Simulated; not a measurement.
**Element substitutions in SrTiO3**

The parent structure is SrTiO$_{3}$ in the cubic perovskite structure (space group Pm-3m, No. 221; a = 3.907 Å).

Each row replaces one element on all its sites; cell and atoms are relaxed.

Level of theory: Kohn–Sham DFT with the r2SCAN functional, run with PAW and 500 eV plane waves, scalar-relativistic without spin-orbit coupling.

```json
[
 {"variant": "base", "band gap": "2.26 eV", "shortest interatomic distance": "1.953 Å", "density": "5.11 g/cm³"},
 {"variant": "O → Te", "band gap": "zero", "shortest interatomic distance": "2.719 Å", "density": "5.35 g/cm³"},
 {"variant": "Sr → Ba", "band gap": "___", "shortest interatomic distance": "1.997 Å", "density": "___"},
 {"variant": "Sr → Na", "band gap": "zero", "shortest interatomic distance": "___", "density": "___"}
]
```

What belongs in the blanks?


- Sr → Ba, band gap: 2.17 eV
- Sr → Ba, density: 6.08 g/cm³
- Sr → Na, shortest interatomic distance: 1.927 Å
- Sr → Na, density: 3.45 g/cm³

Whether these cells are dynamically stable was not tested. As relaxed here, SrTiTe3 is a hypothetical phase, not in the database extracts checked. For NaTiO3 in this form, whether it has been made was not checked. No Hubbard U is applied, and correlation can decide whether such a compound is a metal. The final runs are not spin-polarised. An odd electron count without spin: NaTiO3. Many cubic perovskites are stable only at high temperature; tilts and polar distortions were not tested. This is not the structure that BaTiO3 has at room temperature and ambient pressure. A zero or small gap of SrTiTe3 can be the functional's error rather than a property of the material.
